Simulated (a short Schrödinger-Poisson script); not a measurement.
Structure: symmetric double-gate stack, ZrO2 on p-type In0.53Ga0.47As, at 77 K.

```tsv
layer	material	thickness (nm)	Na (cm⁻³)
1	ZrO2	8.3	-
2	In0.53Ga0.47As	8	2e17
3	ZrO2	8.3	-
```

Constants are typed, rounded textbook-type inputs, not results; the design itself was drawn at random and stands for no fabricated device. ZrO2: permittivity 25, conduction-band edge (eV) 1.91, gap (eV) 5.7, electron mass (mₑ) 0.3. In0.53Ga0.47As: permittivity 13.9, conduction-band edge (eV) 0, gap (eV) 0.74, Nv at 300 K (cm⁻³) 7.7e18.

Channel valleys (confinement mass, in-plane density-of-states mass, number): Γ 0.041, 0.041, 1. At the gates, both at one voltage, the conduction-band edge of layer 1 lies 1.97 eV − eVg above the Fermi level of the channel. Gaps are held at their typed values at every temperature. Mesh 0.03 nm at interfaces.

Solved with a short Schrödinger-Poisson script written for these runs: 1D Poisson equation in equilibrium, electrons quantum, Hartree (BenDaniel-Duke, 12 states a valley, the channel's in-plane mass for all, wave functions ending at the dielectric), parabolic valleys, classical holes, full ionisation, no traps, pinning or gate leakage.

Task: List the lowest subbands of each valley and their electrons at Vg = 0.75 V.

Result: 
| valley | subband | energy from the Fermi level (meV) | electrons (cm⁻²) | share (%) |
|---|---|---|---|---|
| Γ | 0 | -304.5 | 5.22e12 | 100.0 |
| Γ | 1 | 108.1 | < 1e6 | 0.0 |
| Γ | 2 | 822.8 | < 1e6 | 0.0 |

All electrons: 5.22e12 cm⁻². Above a few 1e12 electrons/cm² a light Γ valley is non-parabolic and upper valleys begin to fill, which the model leaves out.
